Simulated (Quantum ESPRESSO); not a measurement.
Quantum ESPRESSO 7.5, DFT, PBE, plane waves, SSSP 1.1.2 efficiency PBE: Al(111) slab of 4 layers, 1x1, unrelaxed, 4 atoms. Basis and mesh were picked for this test and aren't claimed converged.

| Property | Value |
|---|---|
| cell | 2.86, 2.86, 23.01 Å; 90, 90, 60° |
| task | scf |
| k mesh | 18×18×1 |
| ecutwfc | 45 Ry |
| ecutrho | 360 Ry |
| occupations | smearing |
| smearing | mv |
| degauss | 0.02 Ry |
| conv_thr | 4e-09 Ry |
| tprnfor | true |
| tstress | false |
| k-point pools (-nk) | 8 |
| diagonalization | david (default) |
| k-points computed | 37 |
| bands | 10 |
| electrons | 12 |
| G-vectors of the density | 127475 |
| FFT grid | 36×36×270 |
| symmetry operations | 12 |

One run each.

All on 8 ranks. Base settings, kept where nothing else is said: mixing_mode = plain (default), mixing_beta = 0.7 (default), mixing_ndim = 8 (default). The settings tried:
- mixing_mode = local-TF, mixing_beta = 0.2
- mixing_ndim = 2
- mixing_mode = TF
- mixing_beta = 0.2
- the base settings
- mixing_mode = local-TF, mixing_beta = 0.1
- mixing_mode = TF, mixing_beta = 0.1
- mixing_beta = 0.4
- mixing_mode = TF, mixing_beta = 0.2
- mixing_ndim = 16
- mixing_ndim = 4
- mixing_mode = TF, mixing_beta = 0.4
- mixing_mode = local-TF, mixing_beta = 0.4
- mixing_mode = local-TF
- mixing_mode = TF, mixing_beta = 1
- mixing_beta = 0.1
- mixing_beta = 1

Problem. Which settings need the fewest SCF iterations, which the most, and do any fail to converge?

Solution. Fewest SCF iterations, with those close behind: mixing_ndim = 4 (11); the base settings (13); mixing_beta = 0.4 (13); mixing_mode = local-TF (13); mixing_ndim = 16 (13); mixing_beta = 0.2 (14). Most among those that reach the base run's result: mixing_mode = TF, mixing_beta = 0.1 (51). All converged.

| setting | SCF iterations | end |
|---|---|---|
| mixing_ndim = 4 | 11 | converged |
| the base settings | 13 | converged |
| mixing_beta = 0.4 | 13 | converged |
| mixing_mode = local-TF | 13 | converged |
| mixing_ndim = 16 | 13 | converged |
| mixing_beta = 0.2 | 14 | converged |
| mixing_beta = 1 | 15 | converged |
| mixing_mode = local-TF, mixing_beta = 0.4 | 15 | converged |
| mixing_ndim = 2 | 15 | converged |
| mixing_mode = TF, mixing_beta = 1 | 16 | converged |
| mixing_mode = TF | 18 | converged |
| mixing_mode = TF, mixing_beta = 0.4 | 22 | converged |
| mixing_beta = 0.1 | 24 | converged |
| mixing_mode = local-TF, mixing_beta = 0.2 | 25 | converged |
| mixing_mode = local-TF, mixing_beta = 0.1 | 34 | converged |
| mixing_mode = TF, mixing_beta = 0.2 | 35 | converged |
| mixing_mode = TF, mixing_beta = 0.1 | 51 | converged |
